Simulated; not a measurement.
## The (010) surface of orthorhombic SnSe in its 1x1 cell (cut with top plane 2 Se + 2 Sn, bottom plane 2 Se + 2 Sn), outermost plane spacing 2.09 Å in the ideal cut

All values below come from PBE with D3(BJ) dispersion (plane waves to 420 eV, PAW).

Model: 28-atom slab, Se14Sn14, 12.5 Å thick at the start, 6x3x1 mesh, Fermi-Dirac 0.025 eV, dipole correction, all atoms relaxed; held to the start's symmetry, so lower structures may exist; no spin, no spin-orbit, no U.

| Quantity | Result |
|---|---|
| surface energy (mean of both faces) | 0.55 J/m² |
| surface energy before relaxation | 0.67 J/m² |
| ionisation potential (bulk valence edge below the top vacuum level) | 4.67 eV |
| electron affinity (the ionisation potential less the bulk band gap) | 4.24 eV |
| gap of the slab on its k-mesh | 0.80 eV |
| highest filled level below the top vacuum level | 4.95 eV |
| energy released by relaxation | 0.79 eV |
| cost | around 25 core-minutes (rough) |
